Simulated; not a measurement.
A relaxation of the atoms of litharge-type PbO (P4/nmm, lowered to P4mm at the start by moving one Pb atom; 4 atoms in the cell) with the program.

Method: PBE (plane waves, PAW).

The change in words: one atom moved by 0.15 angstrom; relax: default → atoms; relax.f_tol: default → 0.02 eV/Å. Reference geometry:
```yaml
crystal:
  lattice:
    - [3.99194, 0.00000, 0.00000]
    - [0.00000, 3.99194, 0.00000]
    - [0.00000, 0.00000, 5.03506]
  atoms:
    - { symbol: Pb, position: [0.50000, 0.00000, 0.76500] }
    - { symbol: Pb, position: [0.00000, 0.50000, 0.23500] }
    - { symbol: O, position: [0.50000, 0.50000, 0.00000] }
    - { symbol: O, position: [0.00000, 0.00000, 0.00000] }
```

Reference input (self-consistent single point, DFT, PBE, plane waves, default PAW files): basis.ecutwfc = 420 eV; kpoints.mp_grid.grid = 6 6 5; hamiltonian.xc = pbe; hamiltonian.pseudopotentials = {kind: paw} (the program's default PAW files); scf.occupations.method = fermi_dirac; scf.occupations.width = 0.02 eV. This run's input differs from it in these lines:

```diff
@@ -6,3 +6,3 @@
   atoms:
-    - { symbol: Pb, position: [0.50000000, 0.00000000, 0.76500000] }
+    - { symbol: Pb, position: [0.50000000, 0.00000000, 0.79479100] }
     - { symbol: Pb, position: [0.00000000, 0.50000000, 0.23500000] }
@@ -19,2 +19,4 @@
   occupations: { method: fermi_dirac, width: 0.02 }
+relax:
+  f_tol: 0.02
 output:
```

Log, with long lists cut:

```
   [... SCF lines of the steps left out ...]
relax step   1: F+E_penalty+E_count = -24946.87831577 eV  Δ(F+E_penalty+E_count) = +0.000e0 eV  max|allowed force component| = 2.304e0 eV/Å  Δτ_max = 0.0000 Å  (6 SCF iters, dr2 threshold 1.00e-5 eV, accepted)
relax step   2: F+E_penalty+E_count = -24947.00271421 eV  Δ(F+E_penalty+E_count) = -1.244e-1 eV  max|allowed force component| = 1.133e0 eV/Å  Δτ_max = 0.1954 Å  (6 SCF iters, dr2 threshold 1.00e-4 eV, accepted)
relax step   3: F+E_penalty+E_count = -24947.07663432 eV  Δ(F+E_penalty+E_count) = -7.392e-2 eV  max|allowed force component| = 1.347e-1 eV/Å  Δτ_max = 0.0775 Å  (5 SCF iters, dr2 threshold 8.03e-5 eV, accepted)
relax step   4: F+E_penalty+E_count = -24947.07747426 eV  Δ(F+E_penalty+E_count) = -8.399e-4 eV  max|allowed force component| = 1.084e-3 eV/Å  Δτ_max = 0.0082 Å  (4 SCF iters, dr2 threshold 1.13e-6 eV, accepted)
relax step   5: F+E_penalty+E_count = -24947.07747435 eV  Δ(F+E_penalty+E_count) = -8.444e-8 eV  max|allowed force component| = 1.052e-3 eV/Å  Δτ_max = 0.0000 Å  (3 SCF iters, accepted)
the relaxation is at rest under the 8 symmetry operations that the run kept from its start: a minimum is not shown …
Stability not checked: this state was not tested for a lower state beside it, because too few of the mixer's solves of this state at the end of the SCF gave a …
Free energy (F): -24947.077474 eV
Internal energy: -24947.077474 eV  (E = F + TS)
E sigma→0 (E₀):  -24947.077474 eV
Fermi energy:    8.983945 eV
--- Forces (eV/Å), atoms counted from 1 ---
  atom   1  Pb     0.00000000     0.00000000     0.00071016
  atom   2  Pb    -0.00000000     0.00000000    -0.00104829
   [... lines left out ...]
  F+E_penalty+E_count = -24947.07747435 eV   max|allowed force component| = 1.052e-3 eV/Å
  atoms:
    - { symbol: Pb, position: [0.5, 0.0, 0.7687384598607635] }
    - { symbol: Pb, position: [-3.377182425264571e-34, 0.5, 0.24616138851780509] }
    - { symbol: O, position: [0.5, 0.5, 0.007445575810715708] }
    - { symbol: O, position: [-1.4473638965419589e-34, 0.0, 0.007445575810715708] }
```

The run converged.  The full log also holds: “iter 5 did not close the SCF: its close was put off for the readings that it lacked (scf_convergence_deferred on its scf_iter line)”.

Summary of the result:
- Free energy E − TS (on the zero of these files) = -24947.0775 eV
- Top of the valence band (on the code's own zero) = 8.40 eV
- Gap on the k-point mesh = 1.18 eV
- Pressure = 2.84 GPa
- Largest force (vector length) = 0.001 eV/Å
- Relaxation steps = 5

The starting cell has typed, rounded lattice constants, without a prior relaxation at this level. Its lattice was rescaled by up to half a per cent. For this run, on top of that: one atom moved by 0.15 angstrom. Spin-orbit coupling is off. The relaxation keeps the symmetry of its start, so its end need not be a minimum. The program's pressure includes its estimate of the finite-basis (Pulay) stress.

Keys are those of the program.
